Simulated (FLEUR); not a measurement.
FLEUR run on WSi2 (I4mm, 3 atoms in the cell): self-consistent single point.

Computed with PBE, all-electron FLAPW (FLEUR), scalar-relativistic valence.

```
WSi2
1.0
   -1.60018     1.60018     3.90326
    1.60018    -1.60018     3.90326
    1.60018     1.60018    -3.90326
Si W
2 1
Direct
  0.67141   0.67141   0.00000
  0.33500   0.33500   0.00000
  0.00000   0.00000   0.00000
```

Reference input (self-consistent single point, DFT, PBE, all-electron FLAPW (FLEUR), scalar-relativistic valence): Kmax = 4.5 1/bohr; GmaxXC = 18 1/bohr; xcFunctional = pbe; jspins = 1; l_soc = F; mode = hist; fermiSmearingEnergy = 0.00367493 Htr; mesh (inpgen div1-3) = 7 7 7; inpgen gamma flag = false; Gmax = 18 1/bohr; numbands = 0; maxIterBroyd = 40. This run's input differs from it in these lines:

```diff
@@ -15,3 +15,3 @@
 &comp jspins=1 /
-&kpt div1=7 div2=7 div3=7 /
+&kpt div1=9 div2=9 div3=9 gamma=t bz_integration='tetra' /
 &end /
@@ -35,3 +35,3 @@
    <cell>
-      <bzIntegration valenceElectrons="22.0" mode="hist" fermiSmearingEnergy="0.00367493">
+      <bzIntegration valenceElectrons="22.0" mode="tetra" fermiSmearingEnergy="0.0001">
          <kPointListSelection listName="default-1"/>
```

Output, abridged:

```
 Iteration:     1   Distance:      10.49313266 me/bohr^3
 Iteration:     2   Distance:       9.72378909 me/bohr^3
 Iteration:     3   Distance:       4.83697637 me/bohr^3
 Iteration:     4   Distance:       1.28085794 me/bohr^3
 Iteration:     5   Distance:       1.18168719 me/bohr^3
   [... 9 lines left out ...]
 Iteration:    15   Distance:       0.00005883 me/bohr^3
 Iteration:    16   Distance:       0.00003729 me/bohr^3
 Iteration:    17   Distance:       0.00001139 me/bohr^3
 Iteration:    18   Distance:       0.00000905 me/bohr^3
 Reset of history
 Run finished successfully
 Stop message:
   Structural relaxation: new displacements generated

[file out, last iteration]
             iter=     19
[...]
          total density-effective poten   -2.8993537602E+04
          total charge density-energy d   -3.6736333304E+02
 Updated energy parameters for spin:           1
[...]
 fermi energy and band-weighting factors:
    0.748078    0.748078

[...]
FERMIE:
          first approx. to ef    (T=0)  :   0.537784 htr   (energy of the highest occ. eigenvalue)
          number of occ. states  (T=0)  :        824
          first approx. to seigv (T=0)  :  -4.648344 htr
          sum of weights of occ. states :  11.009602
          sum of semicore charge        :   0.000000 e
Tetrahedron method:
   fermi energy =   0.53707 dtot   22.00000 nelec   22.00000
   [... lines left out ...]
 Direct bandgap for spin            1 :    1.6905722114287203E-002  Htr
 ---->    free energy=                    -16746.2516639785 htr
   [... lines left out ...]
 TOTAL FORCE FOR ATOM TYPE=  1  X=  0.000   Y=  0.000   Z= -4.847
                       FX_TOT= 0.000000 FY_TOT= 0.000000 FZ_TOT=-0.012383
 TOTAL FORCE FOR ATOM TYPE=  2  X=  0.000   Y=  0.000   Z=  4.942
                       FX_TOT= 0.000000 FY_TOT= 0.000000 FZ_TOT= 0.004610
 TOTAL FORCE FOR ATOM TYPE=  3  X=  0.000   Y=  0.000   Z=  0.000
                       FX_TOT= 0.000000 FY_TOT= 0.000000 FZ_TOT= 0.007739
```

The run converged in 18 iterations. FLEUR gives forces in its relaxation mode, with a further iteration, so its stop message speaks of a relaxation. Against the reference run the free energy goes up by 7.9 meV/atom and the largest force goes from 0.601 to 0.637 eV/Å.

The starting cell has typed, rounded lattice constants, without a prior relaxation at this level. Its lattice was rescaled by up to half a per cent. One atom was moved a little off its site on purpose. Spin-orbit coupling is off. Spin polarisation is off. Values depend on the basis (sphere radii, cutoffs, local orbitals), which need not be converged. The log's line on a gap gives a spacing of levels on this mesh, which the program prints for metals too.

Cost on one core of a shared machine: roughly 4 min.
